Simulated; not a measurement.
The parent structure is SnO in the litharge type structure (space group P4/nmm, No. 129; a = 3.770 Å, c = 4.560 Å; layered, stacked along the Cartesian z axis). Axes: x, y, z lie along a, b, c of the conventional cell.

All numbers come from PBEsol-D3(BJ) (plane waves to 420 eV, PAW, spin-orbit coupling left out).

Strains are applied to the cell and any free atomic positions relax; under biaxial strain the out-of-plane vector relaxes too.

One change was made to it. Results:

The pressure (mean of the normal stresses, compression positive) goes from zero to 4.0 GPa; the shortest interatomic distance shrinks by 0.025 Å to 2.186 Å; the band gap stays zero.

Name the change that was made.
A. biaxial strain −0.37 %, plane normal [001], relaxed out of plane
B. biaxial strain −2.87 %, plane normal [001], relaxed out of plane
C. isotropic strain +4.54 %
D. isotropic strain −4.29 %
E. biaxial strain −0.82 %, plane normal [001], relaxed out of plane

B, biaxial strain −2.87 %, plane normal [001], relaxed out of plane. For comparison, the pressure in the other runs: biaxial strain −0.82 %, plane normal [001], relaxed out of plane gives 0.9 GPa; biaxial strain −0.37 %, plane normal [001], relaxed out of plane gives 0.4 GPa; isotropic strain −4.29 % gives 10.8 GPa; isotropic strain +4.54 % gives -5.9 GPa.

The k-mesh is 12×12×10; without a gap, stresses depend somewhat on it. Whether these cells are dynamically stable was not tested. The final runs are not spin-polarised. Real SnO is a semiconductor with a small indirect gap, which this level of theory misses.

The program is a code for electronic structure.
